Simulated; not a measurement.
A periodic model of liquid or glassy (it is in mid-quench) IGZO (In$_{6}$Ga$_{12}$Zn$_{6}$O$_{33}$): The frame is taken from the quench, at a set temperature of 1035 K (mean kinetic temperature of the ramp that ends there 1082 K), run with the CHGNet potential and a short-range wall. O atoms were pushed apart under 1.9 Å during the dynamics, to hinder bonds among them. The volume is set by the preparation, not predicted. It is a model cell: composition and starting density were chosen by hand, and all elements were melted together. The stretch lasted under a few ps.

```xyz
57
Lattice="8.8918 0.0000 0.0000 0.0000 8.8918 0.0000 0.0000 0.0000 8.8918" Properties=species:S:1:pos:R:3 pbc="T T T"
In     2.0375     3.4135     1.1050
In     6.0598     1.4553     6.0829
In     4.5454     7.2283     6.1289
In     8.7293     6.0122     8.2638
In     6.6430     4.8015     4.8403
In     0.2684     0.2185     1.7535
Ga     5.9646     6.2608     1.8079
Ga     6.2161     0.1817     0.1415
Ga     0.0986     2.1428     4.4918
Ga     1.1510     5.0711     5.8894
Ga     3.5040     2.4092     4.5596
Ga     5.7725     4.4421     8.0871
Ga     4.8848     3.1289     1.8867
Ga     8.3744     2.3616     8.0427
Ga     3.4646     0.1960     0.4896
Ga     3.5398     4.2549     6.8385
Ga     2.4073     1.1880     6.8825
Ga     2.2379     8.2652     3.9514
Zn     7.8108     3.6772     1.9850
Zn     3.2934     5.2388     3.5718
Zn     2.7932     6.1904     0.5687
Zn     6.3024     0.8229     3.1900
Zn     0.4331     6.2724     2.5573
Zn     8.1558     7.5260     4.8878
O      6.7610     5.6370     0.0917
O      4.9201     5.0155     2.5755
O      4.8966     0.4257     4.4352
O      7.6777     0.9335     4.7510
O      2.5704     4.0850     5.0679
O      8.6451     6.4268     6.3724
O      0.6748     1.8092     6.7487
O      8.6614     3.7614     5.4956
O      3.2740     8.6396     7.4356
O      6.6280     3.0493     7.3089
O      1.8397     1.1468     4.6674
O      2.0051     5.2513     7.5619
O      7.6612     5.2927     2.9618
O      3.8732     2.3302     6.4787
O      0.9084     7.2306     0.9027
O      8.7916     3.8043     0.1066
O      0.5105     7.9045     3.5679
O      2.7731     6.8522     5.1051
O      4.8664     1.2967     0.6159
O      6.1815     6.6890     4.6179
O      5.1053     5.2011     6.7222
O      0.3718     2.2286     2.5295
O      1.8468     5.0223     2.0682
O      3.3799     2.8175     2.8000
O      5.4334     3.1724     4.6736
O      6.5139     2.4055     2.2454
O      2.8156     8.5859     2.1908
O      6.8169     8.2836     1.8371
O      6.2432     8.5589     7.3761
O      4.3910     7.2857     0.7057
O      4.2630     3.7330     0.0115
O      7.8399     1.0255     0.1946
O      1.9257     1.4855     0.3316
```

The numbers are results of PBE, scalar-relativistic without spin-orbit coupling (plane waves to 420 eV, PAW), not measurements. Sampling: the zone centre alone; Fermi-Dirac width 0.1 eV; no spin polarisation.

What static pressure (without the ions' kinetic part) does the frame have on this sampling and cutoff?

4.36 GPa

List the forces that the calculation returns.


```json
[
 {"atom": "In1", "Fx": "-1.01", "Fy": "-5.06", "Fz": "-1.39"},
 {"atom": "In2", "Fx": "-1.04", "Fy": "-0.62", "Fz": "-0.82"},
 {"atom": "In3", "Fx": "2.01", "Fy": "2.75", "Fz": "0.13"},
 {"atom": "In4", "Fx": "0.03", "Fy": "-0.13", "Fz": "3.43"},
 {"atom": "In5", "Fx": "0.82", "Fy": "-2.10", "Fz": "0.01"},
 {"atom": "In6", "Fx": "0.11", "Fy": "1.53", "Fz": "-1.73"},
 {"atom": "Ga7", "Fx": "1.02", "Fy": "2.91", "Fz": "-0.74"},
 {"atom": "Ga8", "Fx": "0.49", "Fy": "-0.04", "Fz": "2.57"},
 {"atom": "Ga9", "Fx": "1.80", "Fy": "0.09", "Fz": "0.41"},
 {"atom": "Ga10", "Fx": "-1.71", "Fy": "-0.09", "Fz": "-0.96"},
 {"atom": "Ga11", "Fx": "1.11", "Fy": "-1.79", "Fz": "-0.27"},
 {"atom": "Ga12", "Fx": "2.18", "Fy": "-2.19", "Fz": "3.63"},
 {"atom": "Ga13", "Fx": "0.81", "Fy": "-0.60", "Fz": "-1.11"},
 {"atom": "Ga14", "Fx": "0.05", "Fy": "-0.27", "Fz": "-1.67"},
 {"atom": "Ga15", "Fx": "-1.22", "Fy": "-0.49", "Fz": "0.55"},
 {"atom": "Ga16", "Fx": "-1.19", "Fy": "-2.05", "Fz": "0.27"},
 {"atom": "Ga17", "Fx": "-2.27", "Fy": "0.78", "Fz": "0.25"},
 {"atom": "Ga18", "Fx": "2.55", "Fy": "1.84", "Fz": "-0.18"},
 {"atom": "Zn19", "Fx": "1.62", "Fy": "-0.58", "Fz": "-0.69"},
 {"atom": "Zn20", "Fx": "-0.21", "Fy": "0.03", "Fz": "-0.01"},
 {"atom": "Zn21", "Fx": "0.13", "Fy": "1.16", "Fz": "0.36"},
 {"atom": "Zn22", "Fx": "-0.37", "Fy": "-1.43", "Fz": "0.33"},
 {"atom": "Zn23", "Fx": "-0.71", "Fy": "-1.11", "Fz": "-0.39"},
 {"atom": "Zn24", "Fx": "-2.46", "Fy": "0.99", "Fz": "0.79"},
 {"atom": "O25", "Fx": "0.19", "Fy": "0.98", "Fz": "1.49"},
 {"atom": "O26", "Fx": "-0.42", "Fy": "-0.40", "Fz": "0.01"},
 {"atom": "O27", "Fx": "-1.27", "Fy": "0.49", "Fz": "1.45"},
 {"atom": "O28", "Fx": "-0.65", "Fy": "-1.07", "Fz": "0.09"},
 {"atom": "O29", "Fx": "0.25", "Fy": "1.26", "Fz": "0.60"},
 {"atom": "O30", "Fx": "0.87", "Fy": "-0.49", "Fz": "-2.10"},
 {"atom": "O31", "Fx": "0.09", "Fy": "-0.11", "Fz": "0.13"},
 {"atom": "O32", "Fx": "-0.23", "Fy": "1.35", "Fz": "-1.31"},
 {"atom": "O33", "Fx": "0.33", "Fy": "-1.58", "Fz": "0.36"},
 {"atom": "O34", "Fx": "1.79", "Fy": "-0.90", "Fz": "0.34"},
 {"atom": "O35", "Fx": "1.85", "Fy": "-0.06", "Fz": "0.58"},
 {"atom": "O36", "Fx": "1.11", "Fy": "-0.56", "Fz": "0.35"},
 {"atom": "O37", "Fx": "0.31", "Fy": "0.74", "Fz": "-0.90"},
 {"atom": "O38", "Fx": "-1.07", "Fy": "0.51", "Fz": "0.47"},
 {"atom": "O39", "Fx": "-0.84", "Fy": "-1.04", "Fz": "-1.99"},
 {"atom": "O40", "Fx": "1.13", "Fy": "2.22", "Fz": "1.37"},
 {"atom": "O41", "Fx": "-0.97", "Fy": "-0.47", "Fz": "-0.20"},
 {"atom": "O42", "Fx": "-0.51", "Fy": "-0.60", "Fz": "-1.47"},
 {"atom": "O43", "Fx": "0.12", "Fy": "0.61", "Fz": "0.44"},
 {"atom": "O44", "Fx": "-0.16", "Fy": "2.35", "Fz": "0.89"},
 {"atom": "O45", "Fx": "-2.23", "Fy": "2.67", "Fz": "-3.42"},
 {"atom": "O46", "Fx": "-0.25", "Fy": "0.47", "Fz": "1.36"},
 {"atom": "O47", "Fx": "0.89", "Fy": "3.34", "Fz": "1.60"},
 {"atom": "O48", "Fx": "-0.83", "Fy": "0.11", "Fz": "-0.81"},
 {"atom": "O49", "Fx": "-0.07", "Fy": "-0.40", "Fz": "0.11"},
 {"atom": "O50", "Fx": "-0.67", "Fy": "1.06", "Fz": "-0.49"},
 {"atom": "O51", "Fx": "-1.24", "Fy": "-0.26", "Fz": "1.48"},
 {"atom": "O52", "Fx": "-0.20", "Fy": "-1.84", "Fz": "0.12"},
 {"atom": "O53", "Fx": "-0.79", "Fy": "-0.99", "Fz": "-3.46"},
 {"atom": "O54", "Fx": "0.27", "Fy": "-1.39", "Fz": "-0.28"},
 {"atom": "O55", "Fx": "-1.11", "Fy": "1.12", "Fz": "0.68"},
 {"atom": "O56", "Fx": "1.19", "Fy": "-0.47", "Fz": "0.54"},
 {"atom": "O57", "Fx": "0.60", "Fy": "-0.20", "Fz": "-0.79"}
]
```
(forces in eV/Å)
